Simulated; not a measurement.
A structure of (AlN)6/(GaN)12 zinc blende (110) superlattice on SiC (AlN and GaN held in this type, which need not be the stable form) off equilibrium:

```yaml
crystal:
  lattice:
    - [3.09705, 0.00000, 0.00000]
    - [0.00000, 4.37979, 0.00000]
    - [0.00000, 0.00000, 29.17171]
  atoms:
    - { symbol: Al, position: [0.00000, 0.00000, 0.00000] }
    - { symbol: N, position: [0.50000, 0.25000, 0.00000] }
    - { symbol: Al, position: [0.50000, 0.50000, 0.05350] }
    - { symbol: N, position: [0.00000, 0.75000, 0.05350] }
    - { symbol: Al, position: [0.00000, 0.00000, 0.10699] }
    - { symbol: N, position: [0.50000, 0.25000, 0.10699] }
    - { symbol: Al, position: [0.50000, 0.50000, 0.16049] }
    - { symbol: N, position: [0.00000, 0.75000, 0.16049] }
    - { symbol: Al, position: [0.00000, 0.00000, 0.21398] }
    - { symbol: N, position: [0.50000, 0.25000, 0.21398] }
    - { symbol: Al, position: [0.50000, 0.50000, 0.26748] }
    - { symbol: N, position: [0.00000, 0.75000, 0.26748] }
    - { symbol: Ga, position: [0.00000, 0.00000, 0.32252] }
    - { symbol: N, position: [0.50000, 0.25000, 0.32252] }
    - { symbol: Ga, position: [0.50000, 0.50000, 0.37910] }
    - { symbol: N, position: [0.00000, 0.75000, 0.37910] }
    - { symbol: Ga, position: [0.00000, 0.00000, 0.43569] }
    - { symbol: N, position: [0.50000, 0.25000, 0.43569] }
    - { symbol: Ga, position: [0.50000, 0.50000, 0.49227] }
    - { symbol: N, position: [0.00000, 0.75000, 0.49227] }
    - { symbol: Ga, position: [0.00000, 0.00000, 0.54886] }
    - { symbol: N, position: [0.50000, 0.25000, 0.54886] }
    - { symbol: Ga, position: [0.50000, 0.50000, 0.60545] }
    - { symbol: N, position: [0.00000, 0.75000, 0.60545] }
    - { symbol: Ga, position: [0.00000, 0.00000, 0.66203] }
    - { symbol: N, position: [0.50000, 0.25000, 0.66203] }
    - { symbol: Ga, position: [0.50000, 0.50000, 0.71862] }
    - { symbol: N, position: [0.00000, 0.75000, 0.71862] }
    - { symbol: Ga, position: [0.00000, 0.00000, 0.77520] }
    - { symbol: N, position: [0.50000, 0.25000, 0.77520] }
    - { symbol: Ga, position: [0.50000, 0.50000, 0.83179] }
    - { symbol: N, position: [0.00000, 0.75000, 0.83179] }
    - { symbol: Ga, position: [0.00000, 0.00000, 0.88837] }
    - { symbol: N, position: [0.50000, 0.25000, 0.88837] }
    - { symbol: Ga, position: [0.50000, 0.50000, 0.94496] }
    - { symbol: N, position: [0.00000, 0.75000, 0.94496] }
```

Computed with PBE (plane waves to 420 eV, PAW). Spin–orbit coupling is left out. Its k-point mesh 8×6×1, Fermi–Dirac width 0.01 eV.

Question: What forces act on the atoms (eV/Å, in the order given), and what is the pressure?

Answer: 
```json
[
 {"atom": "Al1", "Fx": "0.000", "Fy": "-0.127", "Fz": "-0.456"},
 {"atom": "N2", "Fx": "0.000", "Fy": "-0.478", "Fz": "0.456"},
 {"atom": "Al3", "Fx": "0.000", "Fy": "-0.059", "Fz": "-0.087"},
 {"atom": "N4", "Fx": "0.000", "Fy": "0.054", "Fz": "-0.041"},
 {"atom": "Al5", "Fx": "0.000", "Fy": "-0.056", "Fz": "-0.009"},
 {"atom": "N6", "Fx": "0.000", "Fy": "0.057", "Fz": "0.002"},
 {"atom": "Al7", "Fx": "0.000", "Fy": "-0.056", "Fz": "0.009"},
 {"atom": "N8", "Fx": "0.000", "Fy": "0.057", "Fz": "-0.002"},
 {"atom": "Al9", "Fx": "0.000", "Fy": "-0.059", "Fz": "0.087"},
 {"atom": "N10", "Fx": "0.000", "Fy": "0.054", "Fz": "0.041"},
 {"atom": "Al11", "Fx": "0.000", "Fy": "-0.127", "Fz": "0.456"},
 {"atom": "N12", "Fx": "0.000", "Fy": "-0.478", "Fz": "-0.456"},
 {"atom": "Ga13", "Fx": "0.000", "Fy": "-0.528", "Fz": "0.450"},
 {"atom": "N14", "Fx": "0.000", "Fy": "1.128", "Fz": "-0.392"},
 {"atom": "Ga15", "Fx": "0.000", "Fy": "-0.642", "Fz": "0.059"},
 {"atom": "N16", "Fx": "0.000", "Fy": "0.649", "Fz": "0.027"},
 {"atom": "Ga17", "Fx": "0.000", "Fy": "-0.635", "Fz": "0.001"},
 {"atom": "N18", "Fx": "0.000", "Fy": "0.635", "Fz": "-0.003"},
 {"atom": "Ga19", "Fx": "0.000", "Fy": "-0.628", "Fz": "0.001"},
 {"atom": "N20", "Fx": "0.000", "Fy": "0.629", "Fz": "0.000"},
 {"atom": "Ga21", "Fx": "0.000", "Fy": "-0.628", "Fz": "0.000"},
 {"atom": "N22", "Fx": "0.000", "Fy": "0.628", "Fz": "-0.001"},
 {"atom": "Ga23", "Fx": "0.000", "Fy": "-0.628", "Fz": "0.000"},
 {"atom": "N24", "Fx": "0.000", "Fy": "0.628", "Fz": "0.000"},
 {"atom": "Ga25", "Fx": "0.000", "Fy": "-0.628", "Fz": "0.000"},
 {"atom": "N26", "Fx": "0.000", "Fy": "0.628", "Fz": "0.000"},
 {"atom": "Ga27", "Fx": "0.000", "Fy": "-0.628", "Fz": "0.000"},
 {"atom": "N28", "Fx": "0.000", "Fy": "0.628", "Fz": "0.001"},
 {"atom": "Ga29", "Fx": "0.000", "Fy": "-0.628", "Fz": "-0.001"},
 {"atom": "N30", "Fx": "0.000", "Fy": "0.629", "Fz": "0.000"},
 {"atom": "Ga31", "Fx": "0.000", "Fy": "-0.635", "Fz": "-0.001"},
 {"atom": "N32", "Fx": "0.000", "Fy": "0.635", "Fz": "0.003"},
 {"atom": "Ga33", "Fx": "0.000", "Fy": "-0.642", "Fz": "-0.059"},
 {"atom": "N34", "Fx": "0.000", "Fy": "0.649", "Fz": "-0.027"},
 {"atom": "Ga35", "Fx": "0.000", "Fy": "-0.528", "Fz": "-0.450"},
 {"atom": "N36", "Fx": "0.000", "Fy": "1.128", "Fz": "0.392"}
]
```

Pressure: 7.53 GPa.
